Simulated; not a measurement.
The reference is CdTe in the zinc blende structure (space group F-43m, No. 216; a = 6.489 Å).

Modification: every Cd is replaced by Zn; the structure is relaxed again.

Levels (PAW): PBEsol (420 eV, spin-orbit coupling left out); r2SCAN (500 eV, spin-orbit coupling left out).

The geometry is relaxed with PBEsol.

| Property | Result |
|---|---|
| PBEsol lowest conduction level above the VBM at special points | Γ 1.24 eV; L 1.73 eV; X 2.19 eV; U 2.56 eV |
| PBEsol width of the top valence band | 2.71 eV |
| PBEsol pressure | 0.00 GPa |
| PBEsol electron mass | 0.083 mₑ (at Γ) |

With r2SCAN at the same geometry, the lowest conduction level above the VBM at special points goes from Γ 1.24 eV; L 1.73 eV; X 2.19 eV; U 2.56 eV to Γ 1.91 eV; L 2.24 eV; X 2.57 eV; U 2.98 eV; the width of the top valence band rises by 0.04 eV, from 2.71 eV to 2.75 eV; the pressure goes from zero to 1.24 GPa; the electron mass goes from 0.083 mₑ (at Γ) to 0.12 mₑ (at Γ).

Single points use the geometry relaxed with PBEsol. Their cutoffs differ, which shifts pressures a little. Spin-orbit coupling, missing from the scalar runs, can matter with Te. The levels and masses belong to the bands next to the band gap. Masses are band curvatures over ±0.01 Å⁻¹ around the edge. Stability against distortions was not tested.
